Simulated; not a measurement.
Starting geometry of a relaxation of a model of amorphous Ga₂₄O₃₈Hf, as a machine-learned potential (CHGNet) left it. It is a model cell: composition and starting density were chosen by hand, and all elements were melted together.

```
CELL_PARAMETERS angstrom
      9.22438     0.00000     0.00000
      0.00000     9.22438     0.00000
      0.00000     0.00000     9.22438
ATOMIC_POSITIONS crystal
  Ga 0.73908 0.94529 0.39265
  Ga 0.21351 0.34352 0.85914
  Ga 0.87258 0.66785 0.80405
  Ga 0.38698 0.58858 0.74299
  Ga 0.14124 0.65989 0.58500
  Ga 0.35889 0.89172 0.11552
  Ga 0.38552 0.06236 0.42636
  Ga 0.20664 0.23017 0.21533
  Ga 0.49127 0.73948 0.44031
  Ga 0.86567 0.36989 0.67403
  Ga 0.26590 0.00712 0.74460
  Ga 0.95732 0.22921 0.97313
  Ga 0.58154 0.46566 0.91233
  Ga 0.86387 0.01830 0.74962
  Ga 0.86320 0.24853 0.31003
  Ga 0.04623 0.98347 0.43702
  Ga 0.10661 0.82091 0.92831
  Ga 0.82670 0.53228 0.08744
  Ga 0.57333 0.85933 0.85573
  Ga 0.65808 0.11322 0.06842
  Ga 0.37545 0.40478 0.47733
  Ga 0.44690 0.53810 0.20842
  Ga 0.00536 0.75451 0.23461
  Ga 0.79500 0.56842 0.44012
  O  0.49934 0.99209 0.72367
  O  0.46315 0.22792 0.50667
  O  0.08694 0.77218 0.43260
  O  0.61756 0.51055 0.10900
  O  0.32059 0.49691 0.91983
  O  0.70156 0.74172 0.44948
  O  0.90303 0.56860 0.61676
  O  0.22430 0.01705 0.53958
  O  0.30626 0.88265 0.90601
  O  0.05422 0.18152 0.34224
  O  0.91792 0.70243 0.01376
  O  0.05992 0.98915 0.81085
  O  0.32916 0.06749 0.23074
  O  0.53528 0.66724 0.85740
  O  0.75785 0.20191 0.71106
  O  0.51656 0.53145 0.40855
  O  0.70443 0.12965 0.26711
  O  0.23487 0.47385 0.60595
  O  0.08287 0.68639 0.77946
  O  0.88061 0.33811 0.12618
  O  0.31559 0.20048 0.77020
  O  0.87494 0.01057 0.54201
  O  0.56516 0.25252 0.94810
  O  0.78831 0.48719 0.87048
  O  0.55569 0.93936 0.04415
  O  0.52369 0.42977 0.71021
  O  0.30760 0.39663 0.27606
  O  0.40900 0.73300 0.24110
  O  0.83114 0.07689 0.96399
  O  0.80667 0.36527 0.46410
  O  0.90821 0.92407 0.27723
  O  0.90517 0.58414 0.27166
  O  0.35346 0.72865 0.59763
  O  0.53606 0.93876 0.42059
  O  0.01886 0.31652 0.79687
  O  0.15143 0.23546 0.02784
  O  0.15827 0.81674 0.12223
  O  0.76764 0.84055 0.78061
  Hf 0.53691 0.20769 0.72440
```

All values below come from PBE, scalar-relativistic without spin-orbit coupling (plane waves to 420 eV, PAW). Sampling: the zone centre alone; Fermi-Dirac width 0.02 eV; no spin polarisation. The cell may change its shape at fixed volume.

Neighbours within Ga-Ga 2.68 Å, Ga-O 2.36 Å, Ga-Hf 3.01 Å, O-O 1.58 Å, O-Hf 2.65 Å, Hf-Hf 3.34 Å count as bonded. Two cations that share two anions don't count as bonded, nor two that share one unless they lie closer than Ga-Ga 2.61 Å, Ga-Hf 2.93 Å, Hf-Hf 3.25 Å.

### Question
What does the relaxation do?

### Answer
The energy falls by 9 meV/atom in 16 steps, and the largest force component goes from 0.36 to 0.020 eV/Å. Self-consistency was reached. Stress components of up to 3.0 GPa stay. Mean coordination at one set of cut-offs (metal atoms count anions alone where O, N, F or Cl are present): Ga 4.54 to 4.62, O 3.03 to 3.08, Hf 6.00 to 6.00.

### Question
Which 12 atoms move most, and how (Å, apart from the cell's own change and a common shift)?

### Answer

```
atom     dx     dy     dz
----  -----  -----  -----
O31   -0.38  -0.07   0.04
Ga24  -0.27  -0.06  -0.04
O61   -0.05   0.20   0.00
O43   -0.12   0.05  -0.15
O48   -0.02   0.05   0.19
Ga3   -0.16  -0.01  -0.08
Ga10   0.04  -0.06  -0.16
O33    0.07  -0.15  -0.06
O56   -0.15   0.08   0.01
Ga23  -0.12   0.08  -0.05
O44    0.14   0.05   0.02
O28   -0.04  -0.11   0.09
```
